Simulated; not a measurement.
A structure of SiC/AlN (001) superlattice on AlN, mixed-anion interfaces in a 1x2 pattern (AlN held in this type, which need not be the stable form) off equilibrium:

```xyz
48
Lattice="3.1135 0.0000 0.0000 0.0000 6.2269 0.0000 0.0000 0.0000 26.3164" Properties=species:S:1:pos:R:3 pbc="T T T"
N      1.5567     0.0000    26.3164
C      1.5567     3.1135     0.0000
Si     1.5567     1.5567     1.0923
Si     1.5567     4.6702     1.0923
C      0.0000     1.5567     2.1845
C      0.0000     4.6702     2.1845
Si     0.0000     0.0000     3.2768
Si     0.0000     3.1135     3.2768
C      1.5567     0.0000     4.3690
C      1.5567     3.1135     4.3690
Si     1.5567     1.5567     5.4613
Si     1.5567     4.6702     5.4613
C      0.0000     1.5567     6.5536
C      0.0000     4.6702     6.5536
Si     0.0000     0.0000     7.6459
Si     0.0000     3.1135     7.6459
C      1.5567     0.0000     8.7381
C      1.5567     3.1135     8.7381
Si     1.5567     1.5567     9.8304
Si     1.5567     4.6702     9.8304
C      0.0000     1.5567    10.9226
C      0.0000     4.6702    10.9226
Si     0.0000     0.0000    12.0149
Si     0.0000     3.1135    12.0149
N      1.5567     0.0000    13.1072
C      1.5567     3.1135    13.1072
Al     1.5567     1.5567    14.2079
Al     1.5567     4.6702    14.2079
N      0.0000     1.5567    15.3087
N      0.0000     4.6702    15.3087
Al     0.0000     0.0000    16.4095
Al     0.0000     3.1135    16.4095
N      1.5567     0.0000    17.5102
N      1.5567     3.1135    17.5102
Al     1.5567     1.5567    18.6110
Al     1.5567     4.6702    18.6110
N      0.0000     1.5567    19.7118
N      0.0000     4.6702    19.7118
Al     0.0000     0.0000    20.8126
Al     0.0000     3.1135    20.8126
N      1.5567     0.0000    21.9133
N      1.5567     3.1135    21.9133
Al     1.5567     1.5567    23.0141
Al     1.5567     4.6702    23.0141
N      0.0000     1.5567    24.1149
N      0.0000     4.6702    24.1149
Al     0.0000     0.0000    25.2156
Al     0.0000     3.1135    25.2156
```

Calculation: PBE (plane waves to 420 eV, PAW). No spin–orbit coupling. Its k-point mesh 8×4×1, Fermi–Dirac width 0.01 eV.

Task: What forces act on the atoms (eV/Å, in the order given), and what is the pressure?

Result: 
```
atom     Fx      Fy      Fz
----  -----  ------  ------
N1    0.000   0.000   1.793
C2    0.000   0.000   1.902
Si3   0.000   1.146  -0.737
Si4   0.000  -1.146  -0.737
C5    0.000  -0.834  -0.054
C6    0.000   0.834  -0.054
Si7   0.000   0.000   0.146
Si8   0.000   0.000  -0.156
C9    0.000   0.000   0.117
C10   0.000   0.000  -0.111
Si11  0.000  -0.100  -0.002
Si12  0.000   0.100  -0.002
C13   0.000   0.065   0.003
C14   0.000  -0.065   0.003
Si15  0.000   0.000   0.044
Si16  0.000   0.000  -0.051
C17   0.000   0.000  -0.140
C18   0.000   0.000   0.138
Si19  0.000  -0.227   0.011
Si20  0.000   0.227   0.011
C21   0.000  -0.458   0.073
C22   0.000   0.458   0.073
Si23  0.000   0.000  -0.158
Si24  0.000   0.000   1.629
N25   0.000   0.000  -1.563
C26   0.000   0.000  -2.265
Al27  0.000   0.640   1.007
Al28  0.000  -0.640   1.007
N29   0.000  -0.656   0.056
N30   0.000   0.656   0.056
Al31  0.000   0.000   0.129
Al32  0.000   0.000  -0.123
N33   0.000   0.000   0.060
N34   0.000   0.000  -0.053
Al35  0.000  -0.038  -0.004
Al36  0.000   0.038  -0.004
N37   0.000   0.025   0.004
N38   0.000  -0.025   0.004
Al39  0.000   0.000   0.014
Al40  0.000   0.000  -0.025
N41   0.000   0.000  -0.052
N42   0.000   0.000   0.061
Al43  0.000  -0.047  -0.006
Al44  0.000   0.047  -0.006
N45   0.000  -0.529  -0.038
N46   0.000   0.529  -0.038
Al47  0.000   0.000  -1.271
Al48  0.000   0.000  -0.696
```

Pressure: -0.63 GPa.
